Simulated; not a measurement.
A structure of tetragonal WSi2 (1 0 1) on 3C silicon carbide (1 1 0) (film strained to the substrate, started from cuts of the bulks and a machine-learned relaxation; slabs C20Si20 and Si12W8, which can lie off the formulas) off equilibrium:

```yaml
crystal:
  lattice:
    - [3.09713, 0.00000, -0.01206]
    - [3.09713, 8.76000, -0.12931]
    - [0.14763, 2.53910, 26.65349]
  atoms:
    - { symbol: C, position: [0.12926, 0.12925, 0.03482] }
    - { symbol: C, position: [0.53011, 0.62918, 0.03483] }
    - { symbol: C, position: [0.34588, 0.36761, 0.09247] }
    - { symbol: C, position: [0.83577, 0.86764, 0.09248] }
    - { symbol: C, position: [0.10724, 0.10058, 0.14993] }
    - { symbol: C, position: [0.60886, 0.60058, 0.14996] }
    - { symbol: C, position: [0.37371, 0.33606, 0.20788] }
    - { symbol: C, position: [0.87377, 0.83607, 0.20788] }
    - { symbol: C, position: [0.13977, 0.07163, 0.26568] }
    - { symbol: C, position: [0.63974, 0.57162, 0.26569] }
    - { symbol: C, position: [0.40560, 0.30715, 0.32360] }
    - { symbol: C, position: [0.90555, 0.80714, 0.32360] }
    - { symbol: C, position: [0.17086, 0.04304, 0.38123] }
    - { symbol: C, position: [0.67054, 0.54302, 0.38123] }
    - { symbol: C, position: [0.43527, 0.27842, 0.43970] }
    - { symbol: C, position: [0.93624, 0.77842, 0.43969] }
    - { symbol: C, position: [0.19188, 0.01673, 0.49639] }
    - { symbol: C, position: [0.70215, 0.51685, 0.49634] }
    - { symbol: C, position: [0.52927, 0.24372, 0.55663] }
    - { symbol: C, position: [0.91079, 0.74370, 0.55663] }
    - { symbol: Si, position: [0.21691, 0.98967, 0.09215] }
    - { symbol: Si, position: [0.72073, 0.48967, 0.09220] }
    - { symbol: Si, position: [0.51128, 0.25171, 0.03601] }
    - { symbol: Si, position: [0.90319, 0.75166, 0.03606] }
    - { symbol: Si, position: [0.24903, 0.96076, 0.20786] }
    - { symbol: Si, position: [0.74902, 0.46072, 0.20789] }
    - { symbol: Si, position: [0.48289, 0.22488, 0.15022] }
    - { symbol: Si, position: [0.98453, 0.72488, 0.15022] }
    - { symbol: Si, position: [0.28078, 0.93183, 0.32348] }
    - { symbol: Si, position: [0.78084, 0.43182, 0.32349] }
    - { symbol: Si, position: [0.51508, 0.19624, 0.26578] }
    - { symbol: Si, position: [0.01502, 0.69626, 0.26577] }
    - { symbol: Si, position: [0.31158, 0.90301, 0.43883] }
    - { symbol: Si, position: [0.81058, 0.40298, 0.43883] }
    - { symbol: Si, position: [0.54583, 0.16788, 0.38159] }
    - { symbol: Si, position: [0.04557, 0.66788, 0.38159] }
    - { symbol: Si, position: [0.28486, 0.86669, 0.55081] }
    - { symbol: Si, position: [0.90945, 0.36663, 0.55080] }
    - { symbol: Si, position: [0.57456, 0.13946, 0.49812] }
    - { symbol: Si, position: [0.07415, 0.63938, 0.49806] }
    - { symbol: Si, position: [0.30063, 0.71010, 0.70325] }
    - { symbol: Si, position: [0.20410, 0.21020, 0.70325] }
    - { symbol: Si, position: [0.89604, 0.51628, 0.65600] }
    - { symbol: Si, position: [0.99754, 0.01625, 0.65604] }
    - { symbol: Si, position: [0.12967, 0.84144, 0.81308] }
    - { symbol: Si, position: [0.11034, 0.34148, 0.81308] }
    - { symbol: Si, position: [0.84651, 0.62568, 0.77655] }
    - { symbol: Si, position: [0.82581, 0.12562, 0.77650] }
    - { symbol: Si, position: [0.97072, 0.94546, 0.93311] }
    - { symbol: Si, position: [0.05878, 0.44547, 0.93316] }
    - { symbol: Si, position: [0.74320, 0.75550, 0.88651] }
    - { symbol: Si, position: [0.66742, 0.25547, 0.88648] }
    - { symbol: W, position: [0.72749, 0.80329, 0.63092] }
    - { symbol: W, position: [0.59259, 0.30333, 0.63091] }
    - { symbol: W, position: [0.56286, 0.92102, 0.73690] }
    - { symbol: W, position: [0.51963, 0.42109, 0.73691] }
    - { symbol: W, position: [0.40023, 0.04491, 0.85217] }
    - { symbol: W, position: [0.43214, 0.54489, 0.85223] }
    - { symbol: W, position: [0.24832, 0.15722, 0.95837] }
    - { symbol: W, position: [0.35679, 0.65725, 0.95838] }
```

These are PBE (plane waves to 420 eV, PAW) values and carry that method's errors. Spin–orbit coupling is left out; the runs are not spin-polarised. Its k-point mesh 9×3×1, Fermi–Dirac width 0.05 eV.

Problem. What forces act on the atoms (eV/Å, in the order given), and what is the pressure?

Solution. 
| atom | Fx | Fy | Fz |
|---|---|---|---|
| C1 | 0.281 | -0.060 | 1.357 |
| C2 | -0.259 | -0.059 | 1.374 |
| C3 | 0.092 | -0.095 | -0.367 |
| C4 | -0.079 | -0.097 | -0.368 |
| C5 | -0.127 | 0.010 | 0.068 |
| C6 | 0.143 | 0.011 | 0.066 |
| C7 | -0.024 | 0.019 | -0.037 |
| C8 | 0.028 | 0.019 | -0.040 |
| C9 | 0.001 | -0.028 | -0.026 |
| C10 | -0.013 | -0.027 | -0.031 |
| C11 | 0.000 | 0.005 | -0.023 |
| C12 | -0.017 | 0.010 | -0.023 |
| C13 | 0.012 | 0.010 | -0.012 |
| C14 | -0.039 | 0.009 | -0.015 |
| C15 | -0.171 | 0.020 | -0.071 |
| C16 | 0.145 | 0.028 | -0.077 |
| C17 | -0.161 | -0.166 | 0.290 |
| C18 | 0.168 | -0.201 | 0.307 |
| C19 | 0.361 | 0.008 | -1.218 |
| C20 | -0.376 | 0.005 | -1.224 |
| Si21 | 0.182 | 0.623 | -0.620 |
| Si22 | -0.179 | 0.614 | -0.639 |
| Si23 | -0.280 | -0.553 | -0.012 |
| Si24 | 0.280 | -0.564 | -0.031 |
| Si25 | -0.014 | 0.073 | 0.007 |
| Si26 | 0.027 | 0.076 | -0.001 |
| Si27 | 0.035 | -0.132 | -0.117 |
| Si28 | -0.011 | -0.132 | -0.117 |
| Si29 | 0.005 | 0.057 | 0.039 |
| Si30 | -0.004 | 0.061 | 0.041 |
| Si31 | 0.001 | -0.007 | 0.026 |
| Si32 | 0.004 | -0.008 | 0.031 |
| Si33 | -0.027 | 0.007 | 0.184 |
| Si34 | 0.023 | 0.014 | 0.184 |
| Si35 | -0.021 | -0.054 | 0.059 |
| Si36 | 0.025 | -0.055 | 0.058 |
| Si37 | 0.086 | -0.457 | -0.076 |
| Si38 | -0.099 | -0.422 | -0.100 |
| Si39 | 0.234 | 0.234 | 0.441 |
| Si40 | -0.229 | 0.263 | 0.466 |
| Si41 | -0.642 | 0.231 | -0.231 |
| Si42 | 0.638 | 0.232 | -0.235 |
| Si43 | 0.146 | 0.005 | 0.658 |
| Si44 | -0.143 | 0.004 | 0.657 |
| Si45 | 0.092 | -0.363 | -0.150 |
| Si46 | -0.088 | -0.366 | -0.145 |
| Si47 | 0.056 | 0.285 | 0.000 |
| Si48 | -0.062 | 0.291 | 0.008 |
| Si49 | 0.120 | -0.174 | -0.398 |
| Si50 | -0.126 | -0.174 | -0.393 |
| Si51 | -0.581 | -0.370 | 0.190 |
| Si52 | 0.581 | -0.377 | 0.185 |
| W53 | 0.673 | 0.286 | -0.729 |
| W54 | -0.682 | 0.273 | -0.717 |
| W55 | -0.655 | 0.116 | 0.947 |
| W56 | 0.683 | 0.109 | 0.945 |
| W57 | 0.390 | 0.048 | -0.407 |
| W58 | -0.408 | 0.049 | -0.423 |
| W59 | -0.133 | 0.412 | 0.245 |
| W60 | 0.140 | 0.420 | 0.245 |

Pressure: 1.06 GPa.
